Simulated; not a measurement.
Structures of equal composition on the (0001) surface of 4H silicon carbide (Si plane on top): 2x2 Si adatom at H3; 2x2 Si adatom at T1; 2x2 Si adatom at T4. The slabs share one bottom face, and each structure is named by its start. These are constructed structures in small cells; real faces may alloy, dewet or reconstruct in larger ones, and not all known structures of the face are among them. Slabs of about 10 Å with all that they carry, Fermi-Dirac smearing of 0.025 eV. Bottom of the slabs: H caps. Relaxed from the named starts with such symmetry as they have, on meshes of like density; energies extrapolated to zero smearing; no spin-orbit coupling, no U. Spin-polarised runs, if any, are marked in brackets, and their order is one that fits the cell; the others ran without spin. Where a second, spin-polarised start was run, the lower counts.

Host crystal: 4H silicon carbide, with a band gap (PBE, scalar-relativistic without spin-orbit coupling).

Method: PBE (plane waves to 420 eV, PAW).

Problem. Put the candidates in order of energy per 1x1 cell, lowest first, for PBE.

Solution. 2x2 Si adatom at H3 (0.000 eV), 2x2 Si adatom at T4 (0.028 eV), 2x2 Si adatom at T1 (0.615 eV [spin start, no net moment])
